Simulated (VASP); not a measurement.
NaI: band gap against strain

NaI (rock salt, Fm-3m, 34.539 Å³/atom and stress up to 0.10 GPa in the relaxed cell, cube axes along x, y and z) under an equal strain ε along x and y, with z held. PBE in VASP (plane waves, PAW), 480 eV, 8×8×8 Γ-centred mesh, Gaussian smearing 0.05 eV; ions are relaxed, or left where forces stay under 0.02 eV/Å, within the symmetry of each cell. Gaps are the smallest on the run's k-mesh, which can miss an edge that lies off it, without spin-orbit coupling; in all rows the valence edge lies at Γ and the conduction edge at Γ.

Here s stands for strain and Eg for gap.

```csv
strain (%),gap (eV)
-3.00,?
-1.50,3.660
-1.00,3.636
-0.50,3.614
0.00,3.591
```

The 4 complete rows are fitted with a straight line, Eg against s. Means: s -0.75000, Eg 3.6253. About the means, the sum of products is -0.057250 and the sum of squares of s is 1.2500; the slope is their ratio. Least squares gives Eg = 3.5909 - 0.04580·s. Residuals (row less fit): 0.0004, -0.0007, 0.0002, 0.0001; standard error 0.0006 (degrees of freedom: 2). Over these rows the gap moves by -4.58 ± 0.05 eV per unit strain.

### Question
What does the fit predict for Eg at s = -3.00, and how far is the calculated value from it?

### Answer
Eg = 3.5909 - 0.04580 × (-3.0) = 3.7283 eV. The calculation gives 3.738 eV, 0.0097 eV above the prediction (6.6 % of the range of Eg in the table). The row lies outside the fitted rows, so this is an extrapolation. The scatter of the fitted rows lies at the last printed digit.

A polynomial of degree 2 through the 6 other runs of the series gives 3.739 there, so most of the miss is curvature that the fit leaves out. Spin-orbit coupling is left out, which can shift this property for NaI. Rows are the converged runs of the series near zero and its far end, less any whose ions stayed unrelaxed beside relaxed ones; series whose fitted rows scatter by over a few per cent of the range, as at a crossing or softening among them, aren't shown in this form. Most that stay on the fit to the last digits aren't either.
